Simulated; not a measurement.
Start of a relaxation of rock salt NbN, (110) cell, strained to MgO (NbN held in this type, which need not be the stable form; held in plane at the lattice of MgO):

```yaml
crystal:
  lattice:
    - [3.00776, 0.00000, 0.00000]
    - [0.00000, 4.25361, 0.00000]
    - [0.00000, 0.00000, 3.22432]
  atoms:
    - { symbol: Nb, position: [0.00000, 0.00000, 0.00000] }
    - { symbol: N, position: [0.00000, 0.50000, 0.00000] }
    - { symbol: Nb, position: [0.50000, 0.50000, 0.50000] }
    - { symbol: N, position: [0.50000, 0.00000, 0.50000] }
```

Method: PBE (plane waves to 420 eV, PAW). No spin–orbit coupling; the runs are not spin-polarised. Its k-point mesh 12×9×12, Fermi–Dirac width 0.05 eV.

Held fixed: cell quantities a, b, angles; free forces relaxed under 0.01 eV/Å.

Problem. What does it relax into, and how much energy is released?

Solution. The energy falls by 0.007 eV, and the end has space group Immm, which the start had and the run cannot lower.

```yaml
crystal:
  lattice:
    - [3.00776, 0.00000, 0.00000]
    - [0.00000, 4.25361, 0.00000]
    - [0.00000, 0.00000, 3.26180]
  atoms:
    - { symbol: Nb, position: [0.00000, 0.00000, 0.00000] }
    - { symbol: N, position: [0.00000, 0.50000, 0.00000] }
    - { symbol: Nb, position: [0.50000, 0.50000, 0.50000] }
    - { symbol: N, position: [0.50000, 0.00000, 0.50000] }
```
